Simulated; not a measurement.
Start of a relaxation of Pt-slab on Ru-slab (a run towards one local minimum of the spacing) (facing atoms over hollows or bridges; layers strained to one cell):

```
CELL_PARAMETERS angstrom
      2.66752     0.00000     0.00000
     -1.33376     2.31014     0.00000
      0.00000     0.00000    33.46200
ATOMIC_POSITIONS crystal
  Ru 0.33333 0.66667 0.26896
  Ru 0.66667 0.33333 0.33277
  Ru 0.33333 0.66667 0.39657
  Ru 0.66667 0.33333 0.46037
  Pt 0.00000 0.00000 0.52761
  Pt 0.66667 0.33333 0.59542
  Pt 0.33333 0.66667 0.66323
  Pt 0.00000 0.00000 0.73104
```

Level of theory: PBE+D3(BJ) (plane waves to 420 eV, PAW). Scalar-relativistic, without spin–orbit coupling; the runs are not spin-polarised. Its k-point mesh 18×18×1, Fermi–Dirac width 0.05 eV. A dipole correction is on.

Held fixed: the whole cell; x and y of atoms 7, 8 are held; free forces relaxed under 0.012 eV/Å.

Problem. What does it relax into, and how much energy is released?

Solution. The energy falls by 0.199 eV, and the end has space group P3m1, which the start had and the run cannot lower; the largest move of an atom within the cell is 0.306 Å (Pt8).

```
CELL_PARAMETERS angstrom
      2.66752     0.00000     0.00000
     -1.33376     2.31014     0.00000
      0.00000     0.00000    33.46200
ATOMIC_POSITIONS crystal
  Ru 0.33333 0.66667 0.26646
  Ru 0.66667 0.33333 0.32911
  Ru 0.33333 0.66667 0.39337
  Ru 0.66667 0.33333 0.45636
  Pt 0.00000 0.00000 0.52493
  Pt 0.66667 0.33333 0.59716
  Pt 0.33333 0.66667 0.66838
  Pt 0.00000 0.00000 0.74019
```
